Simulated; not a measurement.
Data:

```
CrCuO2
1.0
    5.81441    -1.47905     0.00000
    5.81441     1.47905     0.00000
   -0.76289     0.00000     4.86582
Cu Cr O
2 2 4
Direct
  0.75000   0.75000   0.75000
  0.25000   0.25000   0.25000
  0.50000   0.50000   0.00000
  0.00000   0.00000   0.50000
  0.90967   0.90967   0.80682
  0.40967   0.40967   0.30682
  0.09033   0.09033   0.19318
  0.59033   0.59033   0.69318
```

Spin-polarised, with starting moments of sign Cu0 Cu0 Cr+ Cr− O0 O0 O0 O0.

Calculations: plane-wave PAW DFT at the PBEsol level (unnamed code 420 eV), no SOC. k-mesh 11×11×7 (Γ-centred); smearing 0.05 eV (Fermi–Dirac).

Question: Predict the gap character (in this cell's own zone, which can be folded).

Answer: Indirect, M₂ → k = (0.455, 0.455, -0.286) in the run's primitive reciprocal basis.

Question: What space group (of the atoms, moments ignored) does the calculation give?

Answer: C2/m (No. 12).

Other magnetic orders, which the real material may have, were not ruled out. No phonon test of stability was made. No Hubbard U is applied. The cell was made from CrCuO$_{2}$ (space group R-3m, No. 166; ferromagnetic) by this change: ↑↓ start, q = (0, 0, 1/2), 8 atoms.
